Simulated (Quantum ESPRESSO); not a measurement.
**Variants of one calculation on YZn₃ (Pnma, 16 atoms in the cell)**

YZn₃ is modelled in the orthorhombic space group Pnma (No. 62), Pearson symbol oP16. Lattice parameters: a = 6.6091 Å, b = 4.3496 Å, c = 10.0441 Å, α = 90.00°, β = 90.00°, γ = 90.00°. Y on 4c has 12 Zn at 2.969–3.210 Å and 2 Zn at 3.411 Å and 1 Zn at 3.802 Å and 2 Y at 3.774 Å and 2 Y at 4.350 Å and 2 Y at 4.872 Å. Zn1 on 4c is coordinated by 3 Zn at 2.537–2.602 Å and 2 Zn at 2.744 Å and 2 Zn at 3.133 Å and 3 Y at 3.052–3.118 Å and 2 Y at 3.411 Å. Zn2 on 4c has 3 Zn at 2.577–2.582 Å and 3 Zn at 2.744–2.785 Å and 3 Y at 2.983–2.993 Å and 1 Y at 3.194 Å and 1 Y at 3.802 Å. Zn3 on 4c has 4 Zn at 2.537–2.602 Å and 1 Zn at 2.785 Å and 2 Y at 2.969 Å and 3 Y at 3.189–3.210 Å. (Neighbours: up to the widest gap in distance over summed covalent radii, below 1.35, at either atom.)

Base run A: PBEsol, PSlibrary ultrasoft (PBE) pseudopotentials (Quantum ESPRESSO), self-consistent single point.

Its settings: ecutwfc = 50 Ry; ecutrho = 350 Ry; occupations = smearing; smearing = methfessel-paxton; degauss = 0.019992 Ry; input_dft = pbesol; potentials = {Y: Y.pbe-spn-rrkjus_psl.1.0.0.UPF, Zn: Zn.pbe-dn-rrkjus_psl.1.0.0.UPF}; K_POINTS = automatic 3 4 2 0 0 0; conv_thr = 1e-10 Ry.

The starting cell comes from a database of computed structures (which also holds hypothetical and non-ambient phases and stackings), without a prior relaxation at this level. In the base run, with a pressure of about -4 GPa the cell is away from its equilibrium volume at this level. Without a gap this mesh is coarse (it stands for a supercell whose shortest vector is 17 Å).

ΔF is the free energy per atom less that of run A. A dash stands where there is no value to compare (another energy zero or no entropy term, no result, no spin, no clean gap, or a mesh too coarse for one). Absolute energies have different zeros for different potentials, functionals, Hubbard and dispersion terms and are not compared across them.

| run | change | ΔF (meV/atom) | pressure (GPa) | largest force (eV/Å) | k-points |
|---|---|---|---|---|---|
| A | base | 0.00 | -3.80 | 0.040 | 12 |
| B | input_dft: pbesol → blyp [BLYP] | – | 4.55 | 0.177 | 12 |
| C | lattice scaled by 0.97; ecutwfc: 50 Ry → 30 Ry; ecutrho: 350 Ry → 210 Ry | 817.1 | -53.90 | 0.138 | 12 |
| D | K_POINTS: automatic 3 4 2 0 0 0 → automatic 3 4 2 1 1 1 | -18.9 | -3.79 | 0.059 | 4 |
| E | conv_thr: 1e-10 Ry → 7.3e-10 Ry | 0.00 | -3.80 | 0.041 | 12 |
| F | nbnd: default → 126 | 0.00 | -3.80 | 0.040 | 12 |
| G | nosym: default → true | 0.00 | -3.80 | 0.040 | 14 |
| H | K_POINTS: automatic 3 4 2 0 0 0 → automatic 2 3 2 0 0 0 | 4.2 | -3.97 | 0.110 | 8 |
| I | mixing_beta: default → 0.1 | 0.00 | -3.80 | 0.040 | 12 |
| J | occupations: smearing → tetrahedra_opt; smearing: methfessel-paxton → default; degauss: 0.019992 Ry → default | 8.9 | -3.73 | 0.055 | 12 |
| K | mixing_ndim: default → 4 | 0.00 | -3.80 | 0.040 | 12 |

Run C against A: Compressing the cell should raise the pressure, yet it falls to -53.90 GPa. This is an artefact of the 30 Ry cutoff, which is too low for these potentials (Pulay stress). The rise in free energy is also mostly due to the poorer basis, not to the compression.

Run J against A: The free energy rises by 8.9 meV/atom, the pressure moves little (-3.80 to -3.73 GPa) and the largest force goes from 0.040 to 0.055 eV/Å.

Run D against A: The free energy drops by 18.9 meV/atom, the pressure stays near -3.79 GPa while the yy stress (positive for compression) goes from -3.14 to -3.64 GPa and the largest force goes from 0.040 to 0.059 eV/Å.

Run I against A: The free energy is nearly the same (within 1 meV/atom), the pressure stays at -3.80 GPa and the largest force stays at 0.040 eV/Å.
